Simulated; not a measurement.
We look at the energy change from cell B to cell A (1 Al replaced by Ti). Reaction: cell B + Ti (hcp) → cell A + Al (fcc). Negative: the products are lower in energy.

Cell A: a cell of composition TiAl47O72, 3.89 g/cm³, strained in plane, with a, b and their angle held at those of Al2O3 (corundum, R-3c); spin state with PBE: net moment 1.0 μB a cell, k-point mesh 3×3×2.
```
CELL_PARAMETERS angstrom
      9.61749     0.00000     0.00412
     -4.80874     8.32899    -0.00004
      0.00564     0.00318    13.15942
ATOMIC_POSITIONS crystal
  Al 0.00008 0.00014 0.14780
  Al 0.33331 0.16662 0.18546
  Al 0.16691 0.33341 0.01919
  Al 0.16642 0.33404 0.31405
  Al 0.33385 0.16550 0.48058
  Al 0.16377 0.33116 0.51745
  Al 0.00039 0.00046 0.35144
  Al 0.99988 0.00024 0.64790
  Al 0.16613 0.33283 0.81557
  Al 0.00024 0.00004 0.85229
  Al 0.33276 0.16417 0.68506
  Al 0.33338 0.16679 0.98157
  O  0.34666 0.99963 0.24962
  O  0.48658 0.16674 0.08355
  O  0.99947 0.34668 0.24941
  O  0.33338 0.31975 0.08370
  O  0.15313 0.15341 0.25001
  O  0.18036 0.01366 0.08353
  O  0.18008 0.16663 0.58350
  O  0.31939 0.33335 0.41677
  O  0.33176 0.01018 0.58366
  O  0.16467 0.48605 0.41459
  O  0.48463 0.30758 0.58005
  O  0.01299 0.18003 0.41631
  O  0.01384 0.33334 0.91696
  O  0.15261 0.99948 0.75041
  O  0.16613 0.17972 0.91743
  O  0.00000 0.15306 0.75011
  O  0.31989 0.48612 0.91759
  O  0.34597 0.34353 0.75282
  Al 0.99999 0.49992 0.14766
  Al 0.33316 0.66671 0.18539
  Al 0.16696 0.83347 0.01915
  Al 0.16658 0.83328 0.31432
  Al 0.32996 0.66558 0.48069
  Al 0.16628 0.83352 0.51883
  Al 0.99909 0.49991 0.35116
  Al 0.99952 0.49929 0.64786
  Al 0.16723 0.83382 0.81538
  Al 0.00068 0.50022 0.85252
  Al 0.33118 0.66757 0.68563
  Al 0.33380 0.66702 0.98151
  O  0.34701 0.50023 0.24993
  O  0.48649 0.66676 0.08377
  O  0.00021 0.84712 0.24981
  O  0.33342 0.81984 0.08361
  O  0.15268 0.65322 0.24951
  O  0.18033 0.51365 0.08346
  O  0.17752 0.66800 0.58355
  O  0.31927 0.83302 0.41615
  O  0.32029 0.51383 0.58063
  O  0.16650 0.98636 0.41638
  O  0.48604 0.81906 0.58357
  O  0.01334 0.68031 0.41610
  O  0.01366 0.83329 0.91696
  O  0.15265 0.49940 0.75037
  O  0.16731 0.68054 0.91710
  O  0.00159 0.65334 0.75089
  O  0.31986 0.98676 0.91706
  O  0.34677 0.84778 0.75051
  Al 0.50012 0.00015 0.14770
  Al 0.83329 0.16666 0.18514
  Al 0.66700 0.33361 0.01927
  Al 0.66571 0.33246 0.31421
  Al 0.83328 0.16697 0.48121
  Al 0.66771 0.33170 0.51789
  Al 0.49964 0.99928 0.35126
  Al 0.49983 0.99968 0.64802
  Al 0.66785 0.33278 0.81568
  Al 0.49999 0.00025 0.85235
  Al 0.83325 0.16649 0.68537
  Al 0.83357 0.16682 0.98144
  O  0.84699 0.00024 0.24962
  O  0.98656 0.16675 0.08339
  O  0.49973 0.34692 0.25005
  O  0.83338 0.31964 0.08346
  O  0.65315 0.15285 0.24950
  O  0.68058 0.01374 0.08353
  O  0.68023 0.16523 0.58297
  O  0.81943 0.33320 0.41645
  O  0.83371 0.01403 0.58298
  O  0.66639 0.48656 0.41713
  O  0.98466 0.31906 0.58285
  O  0.51368 0.17897 0.41480
  O  0.51415 0.33348 0.91770
  O  0.65331 0.00033 0.75028
  O  0.66694 0.18025 0.91692
  O  0.50037 0.15326 0.75033
  O  0.82122 0.48619 0.91822
  O  0.84736 0.34666 0.75018
  Al 0.49996 0.49999 0.14813
  Al 0.83345 0.66678 0.18550
  Al 0.66688 0.83350 0.01945
  Al 0.66704 0.83318 0.31382
  Al 0.83510 0.66824 0.48039
  Al 0.66697 0.83709 0.51673
  Al 0.49966 0.49992 0.35219
  Ti 0.50224 0.50433 0.64555
  Al 0.66694 0.83483 0.81602
  Al 0.50149 0.50093 0.85404
  Al 0.83752 0.66816 0.68714
  Al 0.83381 0.66664 0.98170
  O  0.84635 0.49973 0.25004
  O  0.98660 0.66690 0.08364
  O  0.50006 0.84672 0.24999
  O  0.83360 0.81997 0.08370
  O  0.65302 0.65291 0.25009
  O  0.68040 0.51371 0.08379
  O  0.68871 0.67536 0.58060
  O  0.82021 0.83421 0.41536
  O  0.83228 0.51356 0.58388
  O  0.66677 0.98674 0.41624
  O  0.98772 0.82059 0.58370
  O  0.51292 0.68010 0.41707
  O  0.51424 0.83505 0.91814
  O  0.66007 0.50278 0.75505
  O  0.66719 0.68118 0.91808
  O  0.49624 0.65675 0.75488
  O  0.82022 0.98684 0.91691
  O  0.84646 0.84686 0.75024
```

Cell B: a cell of composition Al48O72, 3.87 g/cm³, the host crystal itself and so not strained in plane, with a, b and their angle held at those of Al2O3 (corundum, R-3c); spin state with PBE: run without spin, k-point mesh 3×3×2.
```xyz
120
Lattice="9.6175 0.0000 0.0000 -4.8087 8.3290 0.0000 0.0000 0.0000 13.1234" Properties=species:S:1:pos:R:3 pbc="T T T"
Al     0.0000     0.0000     1.9410
Al     2.4044     1.3882     2.4335
Al     0.0000     2.7763     0.2463
Al     0.0000     2.7763     4.1282
Al     2.4044     1.3882     6.3154
Al     0.0000     2.7763     6.8080
Al     0.0000     0.0000     4.6208
Al     0.0000     0.0000     8.5027
Al     0.0000     2.7763    10.6899
Al     0.0000     0.0000    11.1825
Al     2.4044     1.3882     8.9952
Al     2.4044     1.3882    12.8772
O      3.3366     0.0000     3.2809
O      3.8765     1.3882     1.0936
O     -1.6683     2.8896     3.2809
O      1.6683     2.6631     1.0936
O      0.7361     1.2749     3.2809
O      1.6683     0.1132     1.0936
O      0.9322     1.3882     7.6553
O      1.4721     2.7763     5.4681
O      3.1404     0.1132     7.6553
O     -0.7361     4.0512     5.4681
O      3.1404     2.6631     7.6553
O     -0.7361     1.5014     5.4681
O     -1.4721     2.7763    12.0298
O      1.4721     0.0000     9.8426
O      0.7361     1.5014    12.0298
O     -0.7361     1.2749     9.8426
O      0.7361     4.0512    12.0298
O      1.6683     2.8896     9.8426
Al    -2.4044     4.1645     1.9410
Al     0.0000     5.5527     2.4335
Al    -2.4044     6.9408     0.2463
Al    -2.4044     6.9408     4.1282
Al     0.0000     5.5527     6.3154
Al    -2.4044     6.9408     6.8080
Al    -2.4044     4.1645     4.6208
Al    -2.4044     4.1645     8.5027
Al    -2.4044     6.9408    10.6899
Al    -2.4044     4.1645    11.1825
Al     0.0000     5.5527     8.9952
Al     0.0000     5.5527    12.8772
O      0.9322     4.1645     3.2809
O      1.4721     5.5527     1.0936
O      5.5448     7.0541     3.2809
O     -0.7361     6.8276     1.0936
O     -1.6683     5.4394     3.2809
O     -0.7361     4.2777     1.0936
O     -1.4721     5.5527     7.6553
O     -0.9322     6.9408     5.4681
O      0.7361     4.2777     7.6553
O     -3.1404     8.2157     5.4681
O      0.7361     6.8276     7.6553
O     -3.1404     5.6659     5.4681
O     -3.8765     6.9408    12.0298
O     -0.9322     4.1645     9.8426
O     -1.6683     5.6659    12.0298
O     -3.1404     5.4394     9.8426
O     -1.6683     8.2157    12.0298
O     -0.7361     7.0541     9.8426
Al     4.8087     0.0000     1.9410
Al     7.2131     1.3882     2.4335
Al     4.8087     2.7763     0.2463
Al     4.8087     2.7763     4.1282
Al     7.2131     1.3882     6.3154
Al     4.8087     2.7763     6.8080
Al     4.8087     0.0000     4.6208
Al     4.8087     0.0000     8.5027
Al     4.8087     2.7763    10.6899
Al     4.8087     0.0000    11.1825
Al     7.2131     1.3882     8.9952
Al     7.2131     1.3882    12.8772
O      3.3366     8.3290     3.2809
O      8.6853     1.3882     1.0936
O      3.1404     2.8896     3.2809
O      6.4770     2.6631     1.0936
O      5.5448     1.2749     3.2809
O      6.4770     0.1132     1.0936
O      5.7410     1.3882     7.6553
O      6.2809     2.7763     5.4681
O      7.9492     0.1132     7.6553
O      4.0727     4.0512     5.4681
O      7.9492     2.6631     7.6553
O      4.0727     1.5014     5.4681
O      3.3366     2.7763    12.0298
O      6.2809     0.0000     9.8426
O      5.5448     1.5014    12.0298
O      4.0727     1.2749     9.8426
O      5.5448     4.0512    12.0298
O      6.4770     2.8896     9.8426
Al     2.4044     4.1645     1.9410
Al     4.8087     5.5527     2.4335
Al     2.4044     6.9408     0.2463
Al     2.4044     6.9408     4.1282
Al     4.8087     5.5527     6.3154
Al     2.4044     6.9408     6.8080
Al     2.4044     4.1645     4.6208
Al     2.4044     4.1645     8.5027
Al     2.4044     6.9408    10.6899
Al     2.4044     4.1645    11.1825
Al     4.8087     5.5527     8.9952
Al     4.8087     5.5527    12.8772
O      5.7410     4.1645     3.2809
O      6.2809     5.5527     1.0936
O      0.7361     7.0541     3.2809
O      4.0727     6.8276     1.0936
O      3.1404     5.4394     3.2809
O      4.0727     4.2777     1.0936
O      3.3366     5.5527     7.6553
O      3.8765     6.9408     5.4681
O      5.5448     4.2777     7.6553
O      1.6683     8.2157     5.4681
O      5.5448     6.8276     7.6553
O      1.6683     5.6659     5.4681
O      0.9322     6.9408    12.0298
O      3.8765     4.1645     9.8426
O      3.1404     5.6659    12.0298
O      1.6683     5.4394     9.8426
O      3.1404     8.2157    12.0298
O      4.0727     7.0541     9.8426
```

Reference: Al (fcc, Fm-3m), 1 atom in the cell, k-point mesh 26×26×26 on the run's own vectors. Conventional cell: a = b = c = 4.0416 Å, α = β = γ = 90.00°.

Reference: Ti (hcp, P6₃/mmc), 2 atoms in the cell; spin state with PBE: run without spin, k-point mesh 24×24×14 on the run's own vectors. Conventional cell: a = 2.940 Å, b = 2.940 Å, c = 4.654 Å, α = 90.00°, β = 90.00°, γ = 120.00°.

Plane-wave PAW calculations with the program, its default PAW set, cutoff 420 eV, 500 eV for r2SCAN. The structures are at rest with PBE, within the held lattices; other levels are single points on them. HSE06 runs on coarser k-point meshes, mended by the PBE difference between the two meshes. Some cells are metallic or hold partly filled levels, where a hybrid on a coarse mesh is less sure. Neutral cells; Fermi-Dirac smearing of at most 0.10 eV in the solids, energies taken to zero width. The lattices are those relaxed with PBE or held as stated, so at other levels the solids can be strained, which adds to the spread. Larger cells are relaxed from a start prepared with the learned potential CHGNet, on a coarser mesh till forces fall under 0.03 eV/Å, which some starts already meet. A dispersion term (D3(BJ), or D4 for r2SCAN) was computed beside these levels and is taken off wherever the name lacks it. The PAW files were made for PBE and serve at the other functionals too. Space groups of crystals are read within 0.01 Å. No zero-point or thermal terms. Cells are local rest points, mostly with their start's symmetry. No search over spin orders was made beyond those shown. Values are for these cell sizes. Cell B has symmetry R-3c within 0.02 Å and got no random move, so less symmetric positions, which may lie lower, weren't tried.

### Question
Give the value at the level r2SCAN.

### Answer
1.20 eV, for cell B + Ti (hcp) → cell A + Al (fcc).

### Question
List the value at the remaining levels and say how far they part.

### Answer
```
Level  value (eV)  less r2SCAN
-----  ----------  -----------
PBE          1.40         0.20
HSE06        0.69        -0.51
```

The levels shown span 0.71 eV, from HSE06 (0.69) to PBE (1.40).
